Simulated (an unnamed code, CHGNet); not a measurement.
For SnS₂ (P6₃mc, No. 186; layered 4H polytype), the machine-learned potential CHGNet 0.3.0 (trained on PBE and PBE+U data) gives:

| Property | Value |
|---|---|
| equilibrium lattice constant a | 3.727 Å |
| lattice parameter c | 12.751 Å |

**Question.** What does PBE-D3(BJ) in the unnamed code (plane waves, PAW) give for the same quantities?

**Answer.** 
- lattice constant a: 3.668 Å (drops by 1.6 %)
- lattice parameter c: 11.648 Å (decreases by 8.7 %)

Changes are worked out from the printed values.

Unless a cell is named, each level is at its own relaxed cell (CHGNet 0.3.0 25.57, PBE-D3(BJ) 22.62 Å³/atom).

Caveats: the relaxation could not lower the start's symmetry, so the cell can be a saddle point above a distorted one (CHGNet 0.3.0, PBE-D3(BJ)). The unnamed code's density-functional and Hartree–Fock values are scalar-relativistic unless marked +SOC, with PAW data made under PBE.

The unnamed code is a first-principles code.
